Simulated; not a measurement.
The reference is ZrSe₂ in the CdI2 type structure (space group P-3m1, No. 164; layered, stacked along the Cartesian z axis; relaxed with 0.1 eV smearing).

```xyz
3
Lattice="3.6598 0.0000 0.0000 -1.8299 3.1695 0.0000 0.0000 0.0000 5.8412" Properties=species:S:1:pos:R:3 pbc="T T T"
Zr     0.0000     0.0000     0.0000
Se     0.0000     2.1130     1.6084
Se     1.8299     1.0565     4.2329
```

Cartesian axes are those of the cell as printed.

Computed with PBEsol-D3(BJ)/PAW, no SOC.

The change: uniaxial strain ε_zz = +1.50 %, all other strain components held at zero; the atoms relax in the strained cell.

Q: What does the calculation give for the stress after the change?

A: The stress (xx, yy, zz, yz, xz, xy; compression positive) is (-0.2, -0.2, -1.1, 0.0, 0.0, 0.0) GPa.

Q: Estimate the effect on the energy relative to the base.

A: The energy grows by 1.2 meV/atom.

Whether these cells are dynamically stable was not tested. All final runs are without spin polarisation.
